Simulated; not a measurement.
```xyz
28
Lattice="4.0561 0.0000 0.0000 0.0000 5.7390 0.0000 0.0000 0.0000 28.4837" Properties=species:S:1:pos:R:3 pbc="T T T"
Cd     0.0000     0.0000     0.1793
Se     0.0000     2.8695     0.1005
Cd     2.0280     2.8695     2.0033
Se     2.0280     0.0000     2.0731
Cd     0.0000     0.0000     4.1540
Se     0.0000     2.8695     4.1233
Cd     2.0280     2.8695     6.1491
Se     2.0280     0.0000     6.1491
Cd     0.0000     0.0000     8.1442
Se     0.0000     2.8695     8.1749
Cd     2.0280     2.8695    10.2949
Se     2.0280     0.0000    10.2251
Cd     0.0000     0.0000    12.1189
Se     0.0000     2.8695    12.1977
Na     2.0280     2.8695    14.3856
Cl     2.0280     0.0000    14.3369
Na     0.0000     0.0000    16.3811
Cl     0.0000     2.8695    16.4043
Na     2.0280     2.8695    18.3901
Cl     2.0280     0.0000    18.3801
Na     0.0000     0.0000    20.3910
Cl     0.0000     2.8695    20.3910
Na     2.0280     2.8695    22.3919
Cl     2.0280     0.0000    22.4018
Na     0.0000     0.0000    24.4008
Cl     0.0000     2.8695    24.3776
Na     2.0280     2.8695    26.3964
Cl     2.0280     0.0000    26.4450
```

The numbers are results of PBE (plane waves to 420 eV, PAW), not measurements. Scalar-relativistic, without spin–orbit coupling; PBE gaps are too small against experiment. Its k-point mesh 8×6×1, Fermi–Dirac width 0.01 eV.

**Question.** This cell holds two materials in layers. Name them, and give its gap.

**Answer.** A (110) superlattice of 7 layers of CdSe and 7 of NaCl (both in the rock salt type), in-plane lattice that of CdSe; the cell holds Cd7Se7Na7Cl7 (CdSe held in this type, which need not be the stable form).
| Quantity | Value |
|---|---|
| PBE gap of the superlattice over the mesh and listed points off it | closed, bands overlapping by 0.2 eV, a closing that PBE's small gaps can cause |
